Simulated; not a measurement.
Band offset of AlP/GaAs (11-20) on AlP by the potential line-up, from a (11-20) superlattice of 7 layers of AlP and 7 of GaAs (both in the wurtzite type), in-plane lattice that of AlP; the cell holds Al14P14Ga14As14 (AlP and GaAs held in this type, which need not be the stable form). Offsets are the edge of GaAs less that of AlP.

Levels used, each named beside its values: PBE (plane waves to 420 eV, PAW); HSE06 (plane waves to 420 eV, PAW). Geometries and values that name no level are of the first. Scalar-relativistic, without spin–orbit coupling; PBE gaps are too small against experiment. Its k-point mesh 5×5×1, Fermi–Dirac width 0.01 eV. HSE06 ran on meshes of its own (3×3×5); its edges and gaps are taken over the mesh and over extra points off it, mostly where PBE has its edges.

| quantity (eV) | AlP | GaAs |
|---|---|---|
| valence edge over the bulk's mean potential (HSE06) | 2.303 | 1.804 |
| conduction edge over the same (HSE06) | 4.983 | 2.647 |

In the superlattice the mean electrostatic potential energy in GaAs lies +1.582 eV against that in AlP (PBE).

Problem. Work out the offsets and the type of alignment.

Solution. Valence: 1.804 − (2.303) + (+1.582) = +1.083 eV. Conduction: 2.647 − (4.983) + (+1.582) = -0.754 eV. The junction is type I (straddling).
